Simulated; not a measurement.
## A computed series for PtSe2: thickness series

Base system: PtSe2 in the CdI2 type structure (space group P-3m1, No. 164; a = 3.739 Å, c = 4.630 Å; layered).

Free-standing slabs (3 atom(s) a layer) normal to the stacking axis with 15 Å of vacuum; in-plane cell relaxed.

All numbers come from PBEsol-D3(BJ), without spin-orbit coupling.

Notes on the quantities. excess energy per area of both faces: slab less bulk energy over the cell's area: twice a surface energy; uncertain by up to 0.1 J/m².

```csv
change,thickness between the outermost nuclei,band gap,shortest interatomic distance,excess energy per area of both faces,in-plane lattice parameter a
base,–,zero,2.500 Å,–,3.739 Å
1 layer,___,1.36 eV,2.490 Å,1.07 J/m²,3.666 Å
2 layers,7.34 Å,0.15 eV,2.485 Å,1.2 J/m²,___
3 layers,11.97 Å,zero,___,1.2 J/m²,3.714 Å
```

### Question
Complete the table.

### Answer

- 1 layer, thickness between the outermost nuclei: 2.62 Å
- 2 layers, in-plane lattice parameter a: 3.700 Å
- 3 layers, shortest interatomic distance: 2.489 Å

Slab and bulk use different k-meshes, which limits the precision of the excess energy. Spin-orbit coupling, missing from the scalar runs, can matter with Pt. Stability against distortions was not tested. All final runs are without spin polarisation. The zero or small gap of PtSe2 can change with the level of theory.
